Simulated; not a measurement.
# ZrIr under a change: isotropic strain −4.30 %

Take ZrIr in the CsCl type structure (space group Pm-3m, No. 221; a = 3.269 Å; relaxed with 0.1 eV smearing) as the base.

Perturbation: an isotropic linear strain of −4.30 %; the atoms relax in the strained cell.

Computed with Kohn–Sham DFT with the PBEsol functional, run with PAW and 420 eV plane waves, no spin-orbit coupling. k-mesh 18×18×18 (Γ-centred); smearing 0.1 eV (Fermi–Dirac).

| quantity | base | changed | shift |
|---|---|---|---|
| volume per atom | 17.47 Å³ | 15.31 Å³ | -2.16 Å³ |
| space group | Pm-3m (No. 221) | Pm-3m (No. 221) | – |
| shortest interatomic distance | 2.831 Å | 2.709 Å | -0.122 Å |
| energy relative to the base (free energy F) | 0 meV/atom | +0.216 eV/atom | +0.216 eV/atom |
| pressure | 0.0 GPa | 35.9 GPa | +35.9 GPa |
| band gap | zero | zero | – |

Cost of the whole job for the changed cell (relaxation, final SCF and bands): very roughly 11 core-seconds.

No phonon test of stability was made. The final runs are not spin-polarised. An odd electron count without spin: ZrIr.
